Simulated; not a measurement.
The parent structure is Zr in the hcp (Mg type) structure (space group P6_3/mmc, No. 194; relaxed with 0.1 eV smearing).

```xyz
2
Lattice="3.2304 0.0000 0.0000 -1.6152 2.7976 0.0000 0.0000 0.0000 5.1788" Properties=species:S:1:pos:R:3 pbc="T T T"
Zr     1.6152     0.9325     3.8841
Zr     0.0000     1.8651     1.2947
```

Cartesian axes are those of the cell as printed.

Method: PBE, no SOC.

Modification: the cell is compressed by 1.00 % along x with no lateral relaxation, atoms relaxed at fixed cell.

Task: Predict the stress tensor and what it implies for the stiffness.

Result: Stress of the strained cell less that of the base (GPa, compression positive):
```
    1.4     0.0     0.0
    0.0     0.7     0.0
    0.0     0.0     0.7
```

Then −Δσ_ii/ε with ε = -0.0100 gives relaxed-ion elastic constants: C11 ≈ 143 GPa, C12 ≈ 69 GPa and C13 ≈ 67 GPa.

No phonon test of stability was made. The final runs are not spin-polarised.
